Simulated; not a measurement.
Cells marked so need not be the phases stable at ambient conditions, and some may be hypothetical.

No gap correction and no spin-orbit coupling; mid-gap values are interpolated between computed energies.

A. Sr(MgSb)2 (P-3m1, not sure to be the ambient phase, 5 atoms a cell, 30.4 Å³ an atom), along the normal of (110)
B. PdPbF4 (I4/mcm, not sure to be the ambient phase, 12 atoms a cell, 16.0 Å³ an atom, -3 GPa at this level), along the normal of (110)
C. K₃SbS₄ (I-43m, not sure to be the ambient phase, 8 atoms a cell, 29.2 Å³ an atom), along the normal of (001)

Rank these by mid-gap decay constant of the slowest evanescent state (lowest first), as PBEsol gives it.

A (0.09 1/Å), C (0.24 1/Å), B (0.29 1/Å)
